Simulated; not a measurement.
## Nb with two functionals, uniaxial strain ε_zz = +2.39 %

The parent structure is Nb in the bcc (W type) structure (space group Im-3m, No. 229; a = 3.311 Å; relaxed with 0.1 eV smearing). Axes: x, y, z lie along the cube axes.

(Cell as relaxed with PBE.)

Levels (PAW, earlier PAW set): PBE (420 eV, scalar-relativistic without spin-orbit coupling); PBEsol (420 eV, without spin-orbit coupling).

Each level relaxes its own structure.

```tsv
base	PBE	PBEsol
volume per atom	18.16 Å³	17.53 Å³
lattice parameter a	3.311 Å	3.273 Å
band gap	zero	zero
```

Modification: the cell is stretched by 2.39 % along z with no lateral relaxation; the atoms relax in the strained cell.

```csv
quantity,PBE,PBEsol
"stress (xx, yy, zz, yz, xz, xy; compression positive)","(-2.9, -2.9, -5.5, 0.0, 0.0, 0.0) GPa","(-3.1, -3.1, -5.9, 0.0, 0.0, 0.0) GPa"
energy relative to the base (free energy F),+7.6 meV/atom,+7.9 meV/atom
shortest interatomic distance,2.891 Å,2.857 Å
```

PBE's energy relative to the base lies 0.3 meV/atom below PBEsol's; PBE's shortest interatomic distance lies 0.034 Å above PBEsol's (1.2 %). Neither level is exact; PBEsol is the comparison here, not a measurement.

Whether these cells are dynamically stable was not tested. The final runs are not spin-polarised.
